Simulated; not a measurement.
# (Si,Ti)O2: TiO$_{4}$Si

A 24-atom cell of (Si,Ti)O2 started in the polar orthorhombic (Pca2_1) structure, site fractions Si 0.500, Ti 0.500, short-range order -0.50 among the nearest mixed sites of the first mixed sublattice (0 is random, a negative value favours unlike neighbours), space group Pna2_1 at the end, an ordered arrangement that its symmetry holds.

Methods: PBE (plane waves to 420 eV, PAW); HSE06 (plane waves to 420 eV, PAW). Geometries and values that name no level are of the first. No spin–orbit coupling; the runs are not spin-polarised; PBE gaps are too small against experiment. Its k-point mesh 4×2×4, Fermi–Dirac width 0.01 eV. HSE06 ran on meshes of its own (3×2×3); its edges and gaps are taken over the mesh and over extra points off it, mostly where PBE has its edges.

- volume per atom: 9.15 Å³
- O–Si bonds (within 1.22 times the sum of covalent radii): 1.830 Å on average, from 1.750 to 1.979 (24)
- O–Ti bonds (within 1.22 times the sum of covalent radii): 1.971 Å on average, from 1.840 to 2.105 (24)
- check of the structure type: not passed: over a tenth of the atoms count other neighbours than the ideal type within 1.2 times their shortest bond (scaled by covalent radii), so no mixing enthalpy is given
- PBE gap over the mesh and listed points off it: 2.46 eV
- HSE06 gap (3×2×3 mesh): 4.06 eV

```yaml
crystal:
  lattice:
    - [5.32609, 0.00000, 0.00000]
    - [0.00000, 8.73381, 0.00000]
    - [0.00000, 0.00000, 4.72320]
  atoms:
    - { symbol: Si, position: [0.58579, 0.36865, 0.29876] }
    - { symbol: Ti, position: [0.57809, 0.88014, 0.30486] }
    - { symbol: Ti, position: [0.92191, 0.38014, 0.80486] }
    - { symbol: Si, position: [0.91421, 0.86865, 0.79876] }
    - { symbol: Si, position: [0.41421, 0.13135, 0.79876] }
    - { symbol: Ti, position: [0.42191, 0.61986, 0.80486] }
    - { symbol: Ti, position: [0.07809, 0.11986, 0.30486] }
    - { symbol: Si, position: [0.08579, 0.63135, 0.29876] }
    - { symbol: O, position: [0.85292, 0.50016, 0.13835] }
    - { symbol: O, position: [0.88728, 0.98269, 0.10189] }
    - { symbol: O, position: [0.61272, 0.48269, 0.60189] }
    - { symbol: O, position: [0.64708, 0.00016, 0.63835] }
    - { symbol: O, position: [0.14708, 0.99984, 0.63835] }
    - { symbol: O, position: [0.11272, 0.51731, 0.60189] }
    - { symbol: O, position: [0.38728, 0.01731, 0.10189] }
    - { symbol: O, position: [0.35292, 0.49984, 0.13835] }
    - { symbol: O, position: [0.38017, 0.23694, 0.47701] }
    - { symbol: O, position: [0.35107, 0.73467, 0.44713] }
    - { symbol: O, position: [0.14893, 0.23467, 0.94713] }
    - { symbol: O, position: [0.11983, 0.73694, 0.97701] }
    - { symbol: O, position: [0.61983, 0.26306, 0.97701] }
    - { symbol: O, position: [0.64893, 0.76533, 0.94713] }
    - { symbol: O, position: [0.85107, 0.26533, 0.44713] }
    - { symbol: O, position: [0.88017, 0.76306, 0.47701] }
```
